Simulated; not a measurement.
Take AlN in the rock salt structure (space group Fm-3m, No. 225; a = 4.071 Å; a model cell, its experimental status unchecked) as the base. Axes: x, y, z lie along the cube axes.

The values are results of PBE (PAW; 420 eV plane waves; no spin-orbit coupling), not measurements.

For the base:

The valence-band top at Γ is 0.00, 0.00, 0.00 eV. The valley order is X along ⟨100⟩ 4.44 eV; Γ 5.38 eV.

Now apply this change: strain tensor (xx, yy, zz, yz, xz, xy) = (−0.63, +0.99, −0.01, +1.27, +0.79, +0.16) %, atoms relaxed at fixed cell.

### Question
Predict the new valence-band top at Γ.

### Answer
The valence-band top at Γ (three highest levels, from the VBM) goes from 0.00, 0.00, 0.00 eV to 0.00, -0.21, -0.43 eV.

### Question
What does the calculation give for the valley order after the change?

### Answer
The valley order (the lowest conduction-band minima on the path, energy above the VBM, named in the base's zone) goes from X along ⟨100⟩ 4.44 eV; Γ 5.38 eV to X along [100] 3.97 eV; X along [001] 4.18 eV; X along [010] 4.21 eV; Γ 5.09 eV.

### Question
What happens to the stress?

### Answer
The stress (xx, yy, zz, yz, xz, xy; compression positive) comes out as (1.08, -2.77, -0.28, -7.56, -4.96, -1.14) GPa.

The levels and masses belong to the bands next to the band gap. No phonon test of stability was made. The base started in Pnma and relaxed to Fm-3m at this level. This is not the structure that AlN has at room temperature and ambient pressure.
